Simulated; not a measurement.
Starting geometry of a relaxation of a model of amorphous Al$_{28}$O$_{43}$Ba, as a machine-learned potential (CHGNet) left it. It is a model cell: composition and starting density were chosen by hand, and all elements were melted together.

```
Al28BaO43
1.0
    9.30132     0.00000     0.00000
    0.00000     9.30132     0.00000
    0.00000     0.00000     9.30132
Al O Ba
28 43 1
Direct
  0.60036   0.30669   0.73856
  0.59868   0.38726   0.26767
  0.29863   0.38709   0.44233
  0.26985   0.26924   0.74645
  0.36166   0.76468   0.53424
  0.58170   0.54774   0.48939
  0.70765   0.72433   0.70213
  0.14922   0.84721   0.24326
  0.02915   0.24864   0.51729
  0.53293   0.01023   0.72042
  0.02660   0.75449   0.52941
  0.04551   0.43573   0.97813
  0.28170   0.05340   0.49173
  0.09389   0.97175   0.75897
  0.60671   0.12370   0.41147
  0.36558   0.10178   0.18722
  0.33879   0.82303   0.99434
  0.35831   0.61129   0.21128
  0.51557   0.60868   0.90840
  0.81185   0.00171   0.55645
  0.88325   0.19486   0.84853
  0.08904   0.08340   0.02956
  0.84339   0.06927   0.26089
  0.21019   0.56686   0.75548
  0.62116   0.06966   0.99384
  0.38863   0.33017   0.01421
  0.89197   0.47659   0.64583
  0.03431   0.53127   0.30485
  0.53455   0.67930   0.62145
  0.43936   0.19144   0.75227
  0.48254   0.69981   0.07802
  0.02219   0.99150   0.18795
  0.23145   0.38910   0.90080
  0.50718   0.94449   0.90377
  0.69017   0.53891   0.33223
  0.17265   0.12314   0.66398
  0.97042   0.51105   0.13080
  0.72037   0.96139   0.38585
  0.20261   0.94329   0.91071
  0.92059   0.12122   0.43754
  0.75534   0.01010   0.10269
  0.69843   0.19409   0.86598
  0.33921   0.67136   0.85175
  0.69477   0.44527   0.63945
  0.65047   0.14769   0.59451
  0.51004   0.41857   0.88076
  0.39981   0.94184   0.60366
  0.42745   0.09842   0.36674
  0.93574   0.28320   0.68831
  0.48904   0.37717   0.43989
  0.20910   0.88961   0.42435
  0.95907   0.02755   0.87624
  0.98119   0.91575   0.61657
  0.50169   0.18452   0.08289
  0.98444   0.43417   0.46993
  0.19984   0.22282   0.42646
  0.20793   0.70327   0.12370
  0.22058   0.49670   0.31326
  0.44610   0.43943   0.16123
  0.31744   0.92829   0.16193
  0.69334   0.66207   0.87602
  0.86493   0.66512   0.60390
  0.70268   0.91199   0.68929
  0.23697   0.20277   0.09251
  0.42761   0.66636   0.38380
  0.02178   0.52962   0.80661
  0.19065   0.69579   0.61279
  0.70320   0.23061   0.28636
  0.00882   0.72078   0.34184
  0.98141   0.25864   0.99494
  0.26340   0.41977   0.63081
  0.76746   0.73327   0.14387
```

The numbers are results of PBE, scalar-relativistic without spin-orbit coupling (plane waves to 420 eV, PAW), not measurements. Sampling: the zone centre alone; Fermi-Dirac width 0.02 eV; no spin polarisation. The cell may change its shape at fixed volume.

Bonds are counted up to Al-Al 2.66 Å, Al-O 2.30 Å, Al-Ba 3.70 Å, O-O 1.58 Å, O-Ba 3.37 Å, Ba-Ba 4.73 Å. Two cations that share two anions don't count as bonded, nor two that share one unless they lie closer than Al-Al 2.59 Å, Al-Ba 3.60 Å, Ba-Ba 4.60 Å.

**Question.** What does the relaxation do?

**Answer.** The energy falls by 7 meV/atom in 10 steps, and the largest force component goes from 0.32 to 0.007 eV/Å. Self-consistency was reached. Stress components of up to 3.8 GPa stay. Mean coordination at one set of cut-offs (metal atoms count anions alone where O, N, F or Cl are present): Al 4.57 to 4.57, O 3.14 to 3.14, Ba 7.00 to 7.00.

**Question.** Which 12 atoms move most, and how (Å, apart from the cell's own change and a common shift)?

**Answer.** 
```json
[
 {"atom": "Al9", "dx": "-0.15", "dy": "0.08", "dz": "-0.10"},
 {"atom": "O36", "dx": "0.04", "dy": "-0.05", "dz": "0.11"},
 {"atom": "Al11", "dx": "0.07", "dy": "0.09", "dz": "0.00"},
 {"atom": "O56", "dx": "-0.03", "dy": "0.06", "dz": "0.09"},
 {"atom": "Ba72", "dx": "0.02", "dy": "-0.02", "dz": "-0.11"},
 {"atom": "O35", "dx": "0.04", "dy": "-0.04", "dz": "-0.09"},
 {"atom": "O29", "dx": "0.06", "dy": "0.04", "dz": "-0.08"},
 {"atom": "O39", "dx": "-0.03", "dy": "-0.09", "dz": "0.04"},
 {"atom": "Al13", "dx": "-0.06", "dy": "0.03", "dz": "0.07"},
 {"atom": "O55", "dx": "-0.07", "dy": "0.05", "dz": "-0.04"},
 {"atom": "O61", "dx": "0.03", "dy": "-0.07", "dz": "-0.05"},
 {"atom": "O67", "dx": "0.04", "dy": "0.05", "dz": "0.06"}
]
```
